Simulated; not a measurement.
## The (113) surface of germanium, 1 pair of surface atoms bonded, one Cl, on a one-bond Ge at depth 0.4 Å (bottom of the slab: built like the top, H on every dangling bond, free)

All values below come from PBE (plane waves to 420 eV, PAW).

Set-up: 33 atoms, 13.8 Å thick at the start with caps and adatoms (thin: gaps and levels are the slab's own); mesh 4x4x1; 0.025 eV smearing; dipole correction on; 4 atoms held, the rest relaxed; no symmetry held; spin-polarised, no spin-orbit, no U. The slab shows no gap over 0.04 eV on its mesh. The starting moment vanished. In PBE it lies 0.01 eV a 1x1 cell over the lowest computed structure of the same composition (1 pair of surface atoms bonded, one Cl, on a paired Ge at depth 0.0 Å).

The work function of the top face is 5.14 eV and the energy released by relaxation is 1.10 eV. The cost is about 2.1 core-hours (a rough figure).
